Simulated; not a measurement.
Abridged output:

```
Relaxation: its limit of steps is 50 (relax.max_steps)
Pseudopotential: Hf, paw, valence charge 26
Pseudopotential: O, paw, valence charge 6
Crystal: 3 atoms, lattice volume = 34.357 Å³
Basis set: ecut = 420 eV, 653 PW (Γ), exchange–correlation on 50×50×50 points (8 copies of the dense FFT grid, shifted against one another)
Bands: 23, of which v1, the nominal top of the filled ones, is band 19 counted from 1 (18 counted from 0)
Symmetry: 16 space group operations
k-points: 126 of 1331
Functional: x = pbe(κ = 0.804, μ = 0.2195149727645171), c = pbe(β = 0.06672455060314922)
SCF iter   1: F=—  HF=-16861.333146 eV  |F-HF|=—  |Δ(HF+E_count)|=         —  Δρ=2.57e-3  dr2=1.74e-3  ethr=1.77e-3  ⟨swp⟩=4.3  Hψ=10544  notcnv=0
SCF iter   2: F=—  HF=-16861.334111 eV  |F-HF|=—  |Δ(HF+E_count)|=   9.66e-4  Δρ=2.05e-3  dr2=1.12e-3  ethr=4.58e-6  ⟨swp⟩=2.0  Hψ=6021  notcnv=0
SCF 1 converged in 6 iterations: F = -16861.334177 eV  dr2 = 5.59e-8
relax step   1: F+E_penalty+E_count = -16861.33417746 eV  Δ(F+E_penalty+E_count) = +0.000e0 eV  max|allowed force component| = 1.626e-19 eV/Å  Δτ_max = 0.0000 Å  P = -8.316 GPa  Ω = 34.357 Å³  fix = [a, b, gamma]  reactions: a -13.635, b -13.635 GPa  (6 SCF iters, dr2 threshold 1.00e-7 eV, accepted)
[... steps on the carried basis left out ...]
relax step   7: F+E_penalty+E_count = -16861.33519544 eV  Δ(F+E_penalty+E_count) = -1.045e-5 eV  max|allowed force component| = 1.735e-18 eV/Å  Δτ_max = 0.0000 Å  P = -9.280 GPa  Ω = 34.514 Å³  energy of the carried Pulay correction = -2.393e-5 eV  fix = [a, b, gamma]  reactions: a -13.920, b -13.920 GPa  (4 SCF iters, dr2 threshold 2.20e-9 eV, accepted)
Crystal: 3 atoms, lattice volume = 34.514 Å³
SCF iter   1: F=—  HF=-16861.335142 eV  |F-HF|=—  |Δ(HF+E_count)|=         —  Δρ=4.89e-6  dr2=4.98e-9  ethr=4.61e-8  ⟨swp⟩=3.2  Hψ=19163  notcnv=0
SCF iter   2: F=—  HF=-16861.335242 eV  |F-HF|=—  |Δ(HF+E_count)|=   1.00e-4  Δρ=6.24e-6  dr2=1.07e-8  ethr=1.31e-11  ⟨swp⟩=3.0  Hψ=7526  notcnv=0
SCF 8 converged in 5 iterations: F = -16861.335242 eV  dr2 = 5.20e-13
SCF converged after 5 iterations
Free energy (F): -16861.335242 eV
Internal energy: -16861.335242 eV  (E = F + TS)
E sigma→0 (E₀):  -16861.335242 eV
Fermi energy:    16.811547 eV
--- Forces (eV/Å), atoms counted from 1 ---
  atom   1  Hf     0.00000000    -0.00000000    -0.00000000
  atom   2  O     -0.00000000     0.00000000    -0.00000000
  atom   3  O      0.00000000     0.00000000     0.00000000
--- Stress (GPa, compression-positive) ---
      -13.919740       0.000000       0.000000
        0.000000     -13.919740       0.000000
        0.000000       0.000000       0.001477
  P = ⅓ Tr σ = -9.2793 GPa (-92.793 kbar)
--- Relaxed structure (6 steps of the walk, 6 accepted, 2 SCFs on fresh bases) ---
  cell:  # Å, volume = 34.5143 Å³
    - [3.6946306566, 0.0, 0.0]
    - [0.0, 3.6946306566, 0.0]
    - [1.8473153283, -1.8473153283, 2.528464177812958]
  atoms:
    - { symbol: Hf, position: [5.224612320860889e-35, -8.263285907284742e-36, -2.3663207333923527e-37] }
    - { symbol: O, position: [0.75, 0.7500000000000002, 0.5000000000000001] }
    - { symbol: O, position: [0.24999999999999994, 0.25000000000000006, 0.5000000000000001] }
```

Task: What was computed, and what are the main results?

Result: HfO2, 3 atoms in the cell, with Kohn–Sham DFT with the PBE functional, run with PAW and 420 eV plane waves, no spin-orbit coupling. The last SCF converged to F = -16861.335242 eV, or -5620.4451 eV per atom, at a pressure of -9.28 GPa. The total energy compares only with runs of the same code, potentials and settings.

With Hf present, leaving out spin-orbit coupling can change the band edges. The cells carry an imposed strain or load. No phonon test of stability was made. The cell was made from HfO$_{2}$ in the fluorite structure (space group Fm-3m, No. 225) by this change: biaxial strain +2.50 %, plane normal [001], relaxed out of plane. This is not the structure that HfO2 has at room temperature and ambient pressure.

Keys are those of the program.
